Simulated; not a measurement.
# Worked sum: reaction energy

This concerns the reaction energy. Reaction: Bi (R-3m) + H2O (gas) + HCl (gas) → BiClO (P4/nmm) + 3/2 H2 (gas). The sign is products less reactants.

BiClO (P4/nmm), 6 atoms in the cell. Conventional cell: a = b = 3.906 Å, c = 7.351 Å, α = β = γ = 90.00°.

Method: PAW, neutral cells at 0 K with nuclei at rest, on structures from PBE+D3(BJ). The program runs with its default PAW set. The runs are scalar-relativistic, without spin-orbit coupling.

Total energies of the cells in eV, at zero smearing width. They compare only within one column; the weights balance every element.

```
cell            atoms  weight    PBE+D3(BJ)
--------------  -----  ------  ------------
BiClO (P4/nmm)      6      +1  -28091.17728
Bi (R-3m)           2      −1  -24793.99222
H2 (gas)            2      +3     -31.74691
H2O (gas)           3      −2    -599.23131
HCl (gas)           2      −2   -1096.23861
```

PBE+D3(BJ): (-28091.17728) − (-24793.99222) + 3 × (-31.74691) − 2 × (-599.23131) − 2 × (-1096.23861) = -1.486 eV; dividing by 2 gives -0.74 eV.

What follows from the PBE+D3(BJ) value: Per mole of the reaction as written, -0.743 eV × 96.485 = -71.7 kJ.
